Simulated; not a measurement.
A run: Ru with a change (isotropic strain −0.50 %); LDA, scalar-relativistic without spin-orbit coupling.

Input:

Input:
```yaml
crystal:
  lattice:
    - [2.6622007038, 0, 0]
    - [-1.3311003519, 2.3055334394, 0]
    - [0, 0, 4.2025878583]
  atoms:
    - { symbol: Ru, position: [0.6666666667, 0.3333333333, 0.75] }
    - { symbol: Ru, position: [0.3333333333, 0.6666666667, 0.25] }
basis: { ecutwfc: 420, ecutrho_ratio: 4, xc_grid: 2, fft_grid_basis: typed }
kpoints: { mp_grid: { grid: [25, 25, 14] } }
hamiltonian:
  xc: lda
  dispersion: none
  pseudopotentials: { kind: paw }
scf: { occupations: { method: fermi_dirac, width: 0.1 }, convergence: { dr2_threshold: 0.0000000002 } }
relax: { f_tol: 0.005, max_steps: 50 }
output: { forces: true, stress: true }
checkpoint: { write: state.ck, write_every: 1000 }
```

Output (explanatory and most iteration lines left out):

```
Relaxation: its limit of steps is 50 (relax.max_steps)
Pseudopotential: Ru, paw, valence charge 16
Crystal: 2 atoms, lattice volume = 25.795 Å³
Basis set: ecut = 420 eV, 537 PW (Γ), exchange–correlation on 36×36×60 points (8 copies of the dense FFT grid, shifted against one another)
Bands: 20, of which v1, the nominal top of the filled ones, is band 16 counted from 1 (15 counted from 0)
Symmetry: 24 space group operations
Space group: P63/mmc (ITA 194), of the structure as read, at distance tolerance 3.0e-5 Å
k-points: 520 of 8750
Functional: x = slater, c = lda
SCF iter   1: F=—  HF=-11516.611809 eV  |F-HF|=—  |Δ(HF+E_count)|=         —  Δρ=1.03e-2  dr2=1.24e-2  ethr=1.77e-3  ⟨swp⟩=5.0  Hψ=96360  notcnv=0  defer=98
SCF iter   2: F=—  HF=-11516.609931 eV  |F-HF|=—  |Δ(HF+E_count)|=   1.88e-3  Δρ=5.54e-3  dr2=3.30e-3  ethr=3.87e-5  ⟨swp⟩=2.3  Hψ=19197  notcnv=0  defer=124
SCF 1 converged in 7 iterations: F = -11516.609467 eV  dr2 = 2.51e-11
relax step   1: F+E_penalty+E_count = -11516.60946650 eV  Δ(F+E_penalty+E_count) = +0.000e0 eV  max|allowed force component| = 3.701e-17 eV/Å  Δτ_max = 0.0000 Å  (7 SCF iters, accepted)
SCF converged after 7 iterations
Free energy (F): -11516.609467 eV
Internal energy: -11516.560147 eV  (E = F + TS)
E sigma→0 (E₀):  -11516.584807 eV
Entropy (-TS):   -0.049319 eV (-24.660 meV/atom)
Fermi energy:    24.736997 eV
--- Forces (eV/Å), atoms counted from 1 ---
  atom   1  Ru    -0.00000000    -0.00000000     0.00000000
  atom   2  Ru     0.00000000     0.00000000     0.00000000
--- Stress (GPa, compression-positive) ---
        5.587197       0.000000       0.000000
        0.000000       5.587197       0.000000
        0.000000       0.000000       5.954630
  P = ⅓ Tr σ = 5.7097 GPa (57.097 kbar)
--- Relaxed structure (1 steps of the walk, 1 accepted, 0 SCFs on fresh bases) ---
  atoms:
    - { symbol: Ru, position: [0.6666666666666667, 0.33333333333333337, 0.7500000000000001] }
    - { symbol: Ru, position: [0.33333333333333337, 0.6666666666666667, 0.25] }
```

Stability against distortions was not tested. The final runs are not spin-polarised. The cell was made from Ru in the hcp (Mg type) structure (space group P6_3/mmc, No. 194) by this change: isotropic strain −0.50 %.
